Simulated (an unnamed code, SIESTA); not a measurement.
**Code comparison for WSi2 (P1, 3 atoms in the cell)**

Self-consistent single point.

```
CELL_PARAMETERS angstrom
     -1.60500     1.60500     3.91500
      1.60500    -1.60500     3.91500
      1.60500     1.60500    -3.91500
ATOMIC_POSITIONS crystal
  Si 0.66474 0.66077 0.99957
  Si 0.32434 0.33524 0.97244
  W  0.01092 0.00399 0.02799
```

Shared settings, as the unnamed code writes them: kpoints.mp_grid.grid = 7 7 9; magnetization.spin_orbit = true; scf.occupations.method = gaussian; scf.occupations.width = 0.136 eV. Potentials and cutoffs stand in the table.

```
code                                                                                                                                                         model  pressure (GPa)  largest force (eV/Å)       cutoff
------  ----------------------------------------------------------------------------------------------------------------------------------------------------------  --------------  --------------------  -----------
SIESTA  GGA PBE with spin-orbit coupling, numerical atomic orbitals TZP, PseudoDojo PBE fully relativistic norm-conserving potentials (rewritten from UPF to PSML)               –                 2.070  grid 350 Ry
unnamed                                                                                                                    PBE with spin-orbit coupling, PAW files            6.78                 2.051      default
```

Size of the force on each atom (eV/Å): Sizes of forces hide their directions.

```json
[
 {"code": "SIESTA", "Si1": "0.473", "Si2": "2.070", "W3": "1.808"},
 {"code": "unnamed code", "Si1": "0.472", "Si2": "2.051", "W3": "1.800"}
]
```

A dash marks a value that a program does not give, or that is left out as unsure.

The spread over the programs that give each value: largest force within 0.019 eV/Å.

SIESTA uses small atom-centred bases, whose incompleteness enters pressures, forces and empty levels differently from a plane-wave cutoff.

The starting cell has typed, rounded lattice constants, without a prior relaxation at this level. Its atoms were displaced at random from the sites of space group no. 139.

Keys are those of the unnamed code.
